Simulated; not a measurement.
# Short convergence ladders for BiS (C2/m, 4 atoms in the cell)

```yaml
crystal:
  lattice:
    - [2.83287, -2.79049, 0.00000]
    - [2.83287, 2.79049, 0.00000]
    - [-1.65000, 0.00000, 10.87060]
  atoms:
    - { symbol: Bi, position: [0.18918, 0.18918, 0.34271] }
    - { symbol: Bi, position: [0.81082, 0.81082, 0.65729] }
    - { symbol: S, position: [0.73361, 0.73361, 0.38560] }
    - { symbol: S, position: [0.26639, 0.26639, 0.61440] }
```

Base method: LDA (PW92), default PAW files made with PBE (plane waves).

Base settings: basis.ecutwfc = 420 eV; kpoints.mp_grid.grid = 8 8 3; hamiltonian.xc = lda; hamiltonian.pseudopotentials = {kind: paw} (the program's default PAW files); scf.occupations.method = fermi_dirac; scf.occupations.width = 0.1 eV.

Core times come from one kind of shared machine, to one figure; runs under 30 s give none.

**Zone-centre phonons against the cutoff**

In this ladder: phonons.method = dfpt.

The mesh stays at the base's, so the ladder's end is converged at best in this setting alone.

Frequencies are those of the unrelaxed cell, without the LO-TO term of polar crystals.

Only quantities that move along the ladder and can be compared are tabulated.

```csv
basis.ecutwfc,highest zone-centre frequency (cm⁻¹),lowest optical frequency (cm⁻¹),core time / last (rough)
210 eV,188.1,39.2,0.1
295 eV,184.9,28.5,0.2
420 eV,185.2,28.1,0.4
630 eV,185.2,28.1,1
```

Coarsest basis.ecutwfc that holds the highest zone-centre frequency within 2 cm⁻¹ of the last step, with all finer ones: 295 eV, at about 0.2 of the last step's time; the step before is off by 2.9 cm⁻¹.

Coarsest basis.ecutwfc that holds the lowest optical frequency within 5 cm⁻¹ of the last step, with all finer ones: 295 eV, at about 0.2 of the last step's time; the step before is off by 11 cm⁻¹.

**Zone-centre phonons against the mesh**

In this ladder: phonons.method = dfpt.

Frequencies are those of the unrelaxed cell, without the LO-TO term of polar crystals.

Only quantities that move along the ladder and can be compared are tabulated.

| kpoints.mp_grid.grid | highest zone-centre frequency (cm⁻¹) | lowest optical frequency (cm⁻¹) | core time / last (rough) |
|---|---|---|---|
| 2 2 1 | 216.9 | -26.1 | – |
| 3 3 1 | 129.0 | -17.3 | – |
| 4 4 2 | 199.3 | -26.4 | 0.1 |
| 7 7 3 | 174.8 | 13.7 | 0.3 |
| 10 10 4 | 179.7 | 29.5 | 1 |

Coarsest kpoints.mp_grid.grid that holds the highest zone-centre frequency within 10 cm⁻¹ of the last step, with all finer ones: 7 7 3, at about 0.3 of the last step's time; the step before is off by 20 cm⁻¹.

Coarsest kpoints.mp_grid.grid that holds the lowest optical frequency within 10 cm⁻¹: not settled: the last two steps still differ by 16 cm⁻¹, over half the tolerance, so the ladder does not show it.

**The force threshold of a relaxation**

On BiS (Cm, 4 atoms in the cell): one atom moved by 0.15 angstrom.

In this ladder: relax = atoms.

The mesh stays at the base's, so the ladder's end is converged at best in this setting alone.

Only quantities that move along the ladder and can be compared are tabulated.

| relax.f_tol | free energy less the last step's (meV/atom) | largest force left (eV/Å) | relaxation steps | core time / last (rough) |
|---|---|---|---|---|
| 0.2 eV/Å | 4.51 | 0.1966 | 2 | 0.5 |
| 0.05 eV/Å | 0.05 | 0.0307 | 6 | 0.9 |
| 0.02 eV/Å | 0.00 | 0.0036 | 6 | 0.8 |
| 0.001 eV/Å | 0.00 | 0.0004 | 7 | 1 |

Coarsest relax.f_tol that holds the free energy within 1 meV/atom of the last step, with all finer ones: 0.05 eV/Å; the step before is off by 4.5 meV/atom.

Coarsest relax.f_tol that holds the largest force left within 0.01 eV/Å of the last step, with all finer ones: 0.02 eV/Å; the step before is off by 0.030 eV/Å.

On the base run: the starting cell comes from a database of computed structures (which also holds hypothetical and non-ambient phases and stackings), without a prior relaxation at this level. Its lattice was rescaled by up to half a per cent. The run gives no clean gap (levels at the Fermi energy touch, overlap or are partly filled at this smearing), which alone does not show that the compound is a metal.

Keys are those of the program.
